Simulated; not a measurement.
The reference is ZnS in the zinc blende structure (space group F-43m, No. 216; a = 5.3891 Å). Axes: x, y, z lie along the cube axes.

Structures relaxed with r2SCAN, PAW, 500 eV (scalar-relativistic without spin-orbit coupling).

Base:

Simulated powder pattern, Cu Kα, λ = 1.54184 Å (kinematic, ideal powder, no thermal factors, no anomalous dispersion; the 14 strongest lines at most, above 2 %, up to 2θ = 90°):

```json
[
 {"2θ (°)": "28.69", "I/Imax (%)": "100", "hkl": "(111)"},
 {"2θ (°)": "33.25", "I/Imax (%)": "12", "hkl": "(200)"},
 {"2θ (°)": "47.73", "I/Imax (%)": "61", "hkl": "(220)"},
 {"2θ (°)": "56.65", "I/Imax (%)": "41", "hkl": "(311)"},
 {"2θ (°)": "59.41", "I/Imax (%)": "3.1", "hkl": "(222)"},
 {"2θ (°)": "69.81", "I/Imax (%)": "9.1", "hkl": "(400)"},
 {"2θ (°)": "77.15", "I/Imax (%)": "15", "hkl": "(331)"},
 {"2θ (°)": "79.55", "I/Imax (%)": "3.5", "hkl": "(420)"},
 {"2θ (°)": "88.98", "I/Imax (%)": "19", "hkl": "(422)"}
]
```

Modification: compressive biaxial strain of 1.25 % in the plane normal to [001], as in epitaxy on a mismatched substrate; the out-of-plane cell vector and the atoms relax.

### Question
Predict the new powder pattern.

### Answer

Simulated powder pattern, Cu Kα, λ = 1.54184 Å (kinematic, ideal powder, no thermal factors, no anomalous dispersion; the 14 strongest lines at most, above 2 %, up to 2θ = 90°):

| 2θ (°) | I/Imax (%) | hkl |
|---|---|---|
| 28.80 | 100 | (111) |
| 32.75 | 4.1 | (020) |
| 33.68 | 7.8 | (200) |
| 47.69 | 41 | (220) |
| 48.38 | 20 | (202) |
| 56.06 | 14 | (131) |
| 57.28 | 26 | (311) |
| 59.65 | 3.1 | (222) |
| 68.65 | 3.2 | (040) |
| 70.82 | 5.8 | (400) |
| 77.14 | 10 | (331) |
| 78.18 | 5.0 | (313) |
| 88.38 | 6.5 | (242) |
| 89.91 | 13 | (422) |

The indices refer to the base's conventional cell with its axes relabelled: the second index belongs to the strain normal (z), the first and third to the two in-plane axes. One index is shown for lines that coincide. The space group is now I-4m2 (No. 119).

No phonon test of stability was made.
